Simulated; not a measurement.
```yaml
crystal:
  lattice:
    - [5.88280, 0.00000, 0.00000]
    - [0.00000, 5.88280, 0.00000]
    - [0.00000, 0.00000, 11.30424]
  atoms:
    - { symbol: Ag, position: [0.00000, 0.00000, 0.00000] }
    - { symbol: Ag, position: [0.50000, 0.50000, 0.50000] }
    - { symbol: Ag, position: [0.00000, 0.50000, 0.24342] }
    - { symbol: Ag, position: [0.50000, 0.00000, 0.75658] }
    - { symbol: In, position: [0.00000, 0.00000, 0.50000] }
    - { symbol: Ga, position: [0.50000, 0.50000, 0.00000] }
    - { symbol: In, position: [0.50000, 0.00000, 0.24235] }
    - { symbol: In, position: [0.00000, 0.50000, 0.75765] }
    - { symbol: S, position: [0.24000, 0.24950, 0.62876] }
    - { symbol: S, position: [0.72779, 0.73529, 0.11489] }
    - { symbol: S, position: [0.73529, 0.27221, 0.88511] }
    - { symbol: S, position: [0.24950, 0.76000, 0.37124] }
    - { symbol: S, position: [0.27221, 0.26471, 0.11489] }
    - { symbol: S, position: [0.76000, 0.75050, 0.62876] }
    - { symbol: S, position: [0.75050, 0.24000, 0.37124] }
    - { symbol: S, position: [0.26471, 0.72779, 0.88511] }
```

These are PBE (plane waves to 420 eV, PAW) values and carry that method's errors. Spin–orbit coupling is left out; PBE gaps are too small against experiment. Its k-point mesh 4×4×2, Fermi–Dirac width 0.01 eV.

### Question
Give the composition and order of this alloy cell, and its volume, bond lengths and gap.

### Answer
A 16-atom cell of Ag(Ga,In)S2 started in the chalcopyrite structure, site fractions Ga 0.250, In 0.750, short-range order -0.33 among the nearest mixed sites of the first mixed sublattice (0 is random, a negative value favours unlike neighbours), space group P-4 at the end, an ordered arrangement that its symmetry holds.
- volume per atom: 24.45 Å³
- Ag–S bonds (within 1.22 times the sum of covalent radii): 2.573 Å on average, from 2.565 to 2.584 (16)
- In–S bonds (within 1.22 times the sum of covalent radii): 2.507 Å on average, from 2.503 to 2.509 (12)
- Ga–S bonds (within 1.22 times the sum of covalent radii): 2.323 Å on average, from 2.323 to 2.323 (4)
- PBE gap over the mesh and listed points off it: 0.47 eV
